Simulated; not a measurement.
## A 2x2 cell of the 1x1 (0001) surface of MoP (cut with top plane Mo), relaxed from a rattled start

The numbers are results of PBE (plane waves to 420 eV, PAW), not measurements.

Set-up: 28 atoms, 9.4 Å thick at the start (thin: gaps and levels are the slab's own); mesh 5x5x1; 0.1 eV smearing; dipole correction on; 12 atoms held, the rest displaced at random by up to about 0.1 Å and then relaxed (the energy released is that of undoing these displacements, not a property of the surface); no spin, no spin-orbit, no U.

```json
{
 "work_function_of_the_top_face": "4.13 eV",
 "energy_released_by_relaxation": "0.47 eV",
 "energy_gained_against_the_symmetric_clean_supercell": "0.000 eV",
 "cost": "very roughly 7 core-minutes"
}
```
